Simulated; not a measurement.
Start of a relaxation of bcc V (1 1 0) on zinc-blende InP (1 1 0) (film strained to the substrate, started from cuts of the bulks and a machine-learned relaxation; slabs In8P8 and V20, which can lie off the formulas), prepared with a machine-learned potential:…

```
CELL_PARAMETERS angstrom
      4.21436     0.00000    -0.00789
      4.21436     5.96000    -0.08607
      0.29687    -0.37714    27.90107
ATOMIC_POSITIONS crystal
  In 0.76029 0.98046 0.11182
  In 0.82720 0.41768 0.04462
  In 0.72063 0.00743 0.26253
  In 0.73892 0.49583 0.18793
  In 0.68590 0.03090 0.41511
  In 0.70461 0.51733 0.33910
  In 0.70609 0.07627 0.56820
  In 0.65358 0.54951 0.49205
  P  0.65863 0.09301 0.02130
  P  0.51393 0.72660 0.11219
  P  0.49006 0.24415 0.18635
  P  0.47166 0.75618 0.26298
  P  0.45589 0.26625 0.33869
  P  0.43608 0.77997 0.41532
  P  0.40615 0.29928 0.49053
  P  0.50029 0.77244 0.59055
  V  0.97042 0.79756 0.64799
  V  0.21122 0.05555 0.65171
  V  0.46197 0.30359 0.65605
  V  0.72182 0.54465 0.65657
  V  0.43967 0.82258 0.72945
  V  0.69488 0.06668 0.72888
  V  0.94250 0.31886 0.73095
  V  0.18802 0.57405 0.73007
  V  0.92208 0.83654 0.80603
  V  0.17178 0.08653 0.80667
  V  0.42204 0.33613 0.80651
  V  0.67241 0.58604 0.80652
  V  0.40307 0.85223 0.88258
  V  0.65372 0.10133 0.88329
  V  0.91018 0.34485 0.88423
  V  0.15848 0.59674 0.88187
  V  0.90328 0.84867 0.95533
  V  0.14543 0.10724 0.96581
  V  0.38801 0.36376 0.96101
  V  0.64188 0.60980 0.95644
```

The numbers are results of PBE (plane waves to 420 eV, PAW), not measurements. Scalar-relativistic, without spin–orbit coupling; the runs are not spin-polarised. Its k-point mesh 9×5×1, Fermi–Dirac width 0.05 eV.

Held fixed: cell quantities a, b, gamma; free forces relaxed under 0.04 eV/Å.

Task: What does it relax into, and how much energy is released?

Result: The energy falls by 0.997 eV, and the end has space group P1.

```
CELL_PARAMETERS angstrom
      4.21428    -0.00036    -0.02649
      4.21398     5.95822    -0.17825
      0.17353    -0.72266    27.80779
ATOMIC_POSITIONS crystal
  In 0.76588 0.98116 0.11267
  In 0.70931 0.53732 0.03551
  In 0.73524 0.01172 0.26566
  In 0.75480 0.49214 0.19267
  In 0.70095 0.04616 0.41665
  In 0.71647 0.53054 0.34368
  In 0.58499 0.16168 0.57338
  In 0.67355 0.57382 0.49679
  P  0.63757 0.11008 0.02420
  P  0.51668 0.73033 0.11829
  P  0.50242 0.24454 0.18976
  P  0.48401 0.76297 0.26776
  P  0.46623 0.28078 0.34157
  P  0.44734 0.79978 0.41963
  P  0.42735 0.32000 0.49110
  P  0.49951 0.74830 0.58510
  V  0.97952 0.76858 0.64224
  V  0.21311 0.03527 0.64861
  V  0.47224 0.27635 0.66446
  V  0.74113 0.50762 0.64946
  V  0.45149 0.79716 0.72491
  V  0.70752 0.04044 0.72888
  V  0.94788 0.30059 0.72930
  V  0.19032 0.55835 0.72776
  V  0.92583 0.82233 0.80387
  V  0.17668 0.07183 0.80587
  V  0.42780 0.32077 0.80506
  V  0.67567 0.57230 0.80370
  V  0.40036 0.84815 0.87975
  V  0.65802 0.09022 0.88456
  V  0.91863 0.32925 0.88177
  V  0.16061 0.58787 0.88009
  V  0.91070 0.83751 0.95995
  V  0.14602 0.10194 0.96722
  V  0.38150 0.36626 0.96099
  V  0.64539 0.60255 0.94433
```
